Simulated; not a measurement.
Consider this model of amorphous Al$_{24}$O$_{36}$.

```xyz
60
Lattice="8.4453 0.0000 0.0000 0.0000 8.4453 0.0000 0.0000 0.0000 8.4453" Properties=species:S:1:pos:R:3 pbc="T T T"
Al     1.0000     0.3760     0.2524
Al     5.3359     1.4115     5.0339
Al     4.7761     4.9935     7.6562
Al     3.5606     3.5198     5.5375
Al     8.0421     2.4800     3.9296
Al     2.0866     0.4675     5.3939
Al     4.5158     7.2946     0.6560
Al     6.3525     4.5009     5.3483
Al     1.6057     5.4393     5.6189
Al     7.5264     6.0603     7.7518
Al     6.4394     5.6146     2.2993
Al     1.7867     5.8120     0.3133
Al     0.0977     3.7216     1.4172
Al     5.5425     2.9266     2.5268
Al     7.6075     7.1010     4.5138
Al     2.3409     1.7323     2.5348
Al     4.0790     6.7146     4.7543
Al     1.5329     7.2338     3.0076
Al     6.8833     0.3400     1.9010
Al     3.2376     4.5867     2.6637
Al     5.9995     8.1670     6.9482
Al     3.3717     1.6307     7.7506
Al     0.6042     2.6874     6.5422
Al     6.3865     2.6209     7.9282
O      4.9838     4.6306     1.9000
O      6.5094     4.4399     7.2106
O      7.7220     0.0006     0.2941
O      0.5900     1.5178     5.1115
O      4.4761     0.2338     7.9917
O      4.4591     3.1473     7.7074
O      3.5086     5.9383     0.0476
O      1.7641     4.5201     1.5248
O      0.6630     2.3132     2.4933
O      3.7350     2.7289     2.7479
O      7.7397     5.4346     1.0095
O      6.4372     1.4633     3.5390
O      7.2079     3.7970     2.7490
O      2.0718     3.7455     6.6146
O      7.9935     3.7083     5.3121
O      5.7754     6.6025     7.9587
O      2.5489     4.3535     4.3332
O      6.3714     1.4638     6.5494
O      5.2504     3.2378     4.7359
O      5.6855     7.3963     1.9821
O      8.2645     2.8342     8.2142
O      7.4236     7.2283     6.2639
O      6.3475     5.8651     4.1199
O      4.4724     5.2611     5.8770
O      0.6731     6.1837     4.2691
O      1.6826     0.9207     7.1339
O      5.1887     8.0520     5.2119
O      3.5618     1.6461     5.6850
O      2.5780     7.1350     5.6632
O      2.4183     1.3909     0.8417
O      2.3334     0.3154     3.5771
O      1.5966     7.3572     1.1745
O      6.0916     1.9163     1.1234
O      8.0922     7.9742     3.0298
O      0.8097     5.8053     7.2990
O      3.3032     6.4027     3.0930
```

The numbers are results of PBE, scalar-relativistic without spin-orbit coupling (plane waves to 420 eV, PAW), not measurements.

Preparation: random packing, a CHGNet melt and quench, and a DFT relaxation. O atoms were pushed apart under 1.9 Å during the dynamics, to hinder bonds among them. It is the lowest in DFT energy of 2 quenches. It is a model cell: composition and starting density were chosen by hand, and all elements were melted together. No dispersion term was used. Its density started from a set value of 3.37 and ended at 3.37 g/cm³. Cooling (nominally 550 K/ps over its main leg) ran many orders faster than in experiment, which tends to leave more defects and strain. A cell of this size samples the disorder only roughly. The volume was held where the preparation left it, at a PBE pressure of 1.8 GPa. Stress components on the final sampling reach 2.4 GPa.

Neighbours within Al-Al 2.66 Å, Al-O 2.26 Å, O-O 1.58 Å count as bonded. Two cations that share two anions don't count as bonded, nor two that share one unless they lie closer than Al-Al 2.59 Å.

Give the coordination numbers, mean bond lengths and angles.


* **Mean coordination of Al by anions**: 4.79 (6 with 4, 17 with 5, 1 with 6)
* **Mean coordination of O**: 3.19 (1 with 2, 27 with 3, 8 with 4)
* **Mean Al-O bond**: 1.868 Å (spread 0.086 Å, 115 counted)
* **Bond angle at Al**: mean 106.5°, spread 25.2°
* **Bond angle at O**: mean 113.6°, spread 16.1°

List the pairs of like atoms that count as bonded by the rules above.

There are none by these rules.

What Bader charges do the atoms carry, from a run on one k-point at (1/4, 1/4, 1/4)?

Means (range): Al +2.53 e (+2.51 to +2.54), O -1.69 e (-1.72 to -1.65).
| atom | charge (e) |
|---|---|
| Al1 | +2.51 |
| Al2 | +2.54 |
| Al3 | +2.54 |
| Al4 | +2.53 |
| Al5 | +2.53 |
| Al6 | +2.54 |
| Al7 | +2.52 |
| Al8 | +2.53 |
| Al9 | +2.53 |
| Al10 | +2.54 |
| Al11 | +2.53 |
| Al12 | +2.53 |
| Al13 | +2.54 |
| Al14 | +2.54 |
| Al15 | +2.52 |
| Al16 | +2.53 |
| Al17 | +2.52 |
| Al18 | +2.53 |
| Al19 | +2.53 |
| Al20 | +2.54 |
| Al21 | +2.54 |
| Al22 | +2.54 |
| Al23 | +2.52 |
| Al24 | +2.53 |
| O25 | -1.68 |
| O26 | -1.71 |
| O27 | -1.65 |
| O28 | -1.67 |
| O29 | -1.68 |
| O30 | -1.68 |
| O31 | -1.70 |
| O32 | -1.70 |
| O33 | -1.69 |
| O34 | -1.69 |
| O35 | -1.68 |
| O36 | -1.71 |
| O37 | -1.70 |
| O38 | -1.67 |
| O39 | -1.68 |
| O40 | -1.72 |
| O41 | -1.67 |
| O42 | -1.69 |
| O43 | -1.70 |
| O44 | -1.68 |
| O45 | -1.69 |
| O46 | -1.68 |
| O47 | -1.71 |
| O48 | -1.71 |
| O49 | -1.68 |
| O50 | -1.70 |
| O51 | -1.69 |
| O52 | -1.71 |
| O53 | -1.68 |
| O54 | -1.69 |
| O55 | -1.70 |
| O56 | -1.70 |
| O57 | -1.68 |
| O58 | -1.67 |
| O59 | -1.69 |
| O60 | -1.67 |
